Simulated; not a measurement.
```
Pd
1.0
    2.78502     0.00000     0.00000
   -1.39251     2.41190     0.00000
    0.00000     0.00000    18.32912
Pd
8
Cartesian
  0.00000   0.00000   0.00000
  0.00000   3.21586   2.29239
  0.00000   1.60793   4.56936
  0.00000   0.00000   6.86058
  0.00000   1.60793   9.16456
  0.00000   0.00000  11.46854
  0.00000   1.60793  13.75976
  0.00000   3.21586  16.03674
```

Method: PBE (plane waves to 420 eV, PAW). No spin–orbit coupling. Its k-point mesh 27×27×6, Fermi–Dirac width 0.1 eV.

**Question.** Which polytype is this, and how does it compare with the cubic form?

**Answer.** Pd 8H (hcchhhcc), stacking ACBABABC, hexagonality 50 %, space group P-6m2 (a stacking that need not occur in nature); +15 meV/atom against 3C, layer spacing over a = 0.8227 (ideal 0.8165).
